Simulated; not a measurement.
The density of states at the Fermi level in a series of structures.

Cell A: Cr (bcc, Im-3m), 1 atom in the cell; spin state with PBE and r2SCAN: no moments (a one-atom cell can't hold chromium's antiferromagnetic order, so the values are for non-magnetic Cr, not its magnetic ground state), k-point mesh 28×28×28 on the run's own vectors.
```yaml
crystal:
  lattice:
    - [-1.42417, 1.42417, 1.42417]
    - [1.42417, -1.42417, 1.42417]
    - [1.42417, 1.42417, -1.42417]
  atoms:
    - { symbol: Cr, position: [0.00000, 0.00000, 0.00000] }
```

Cell B: Mo (bcc, Im-3m), 1 atom in the cell; spin state with PBE: run without spin, k-point mesh 26×26×26 on the run's own vectors.
```
CELL_PARAMETERS angstrom
     -1.58054     1.58054     1.58054
      1.58054    -1.58054     1.58054
      1.58054     1.58054    -1.58054
ATOMIC_POSITIONS crystal
  Mo 0.00000 0.00000 0.00000
```

Cell C: W (bcc, Im-3m), 1 atom in the cell; spin state with PBE: run without spin, k-point mesh 26×26×26 on the run's own vectors.
Space group Im-3m (No. 229); a = b = c = 3.184 Å, α = β = γ = 90.00°

```json
[
 {"atom": "W", "site": "2a", "symmetry": "m-3m", "x": "0.0000", "y": "0.0000", "z": "0.0000"}
]
```
(The calculation used a cell of 1 atom; values per cell refer to that cell.)

Computed with an electronic-structure code (plane waves, PAW), its PAW set soft_1, cutoff 420 eV, 500 eV for r2SCAN. The structures are at rest with PBE; other levels are single points on them. Neutral cells; Fermi-Dirac smearing of at most 0.10 eV in the solids, energies taken to zero width. The lattices are those relaxed with PBE, so at other levels the solids can be strained, which adds to the spread. The runs are scalar-relativistic, without spin-orbit coupling. A dispersion term ran beside these levels; it doesn't touch the electrons. Both spins, broadened by a Gaussian of 0.2 eV on the run's mesh.

**Question.** Predict the density of states at the Fermi level (states/eV per atom) of each cell with PBE.

**Answer.** 
```tsv
cell	PBE
A	0.72
B	0.64
C	0.47
```

With PBE the value is lowest for C and highest for A.

**Question.** How do the other levels compare?

**Answer.** 
```csv
system,r2SCAN
A,0.63
B,0.57
C,0.41
```

With r2SCAN the value is lowest for C and highest for A.

The program is a first-principles code.
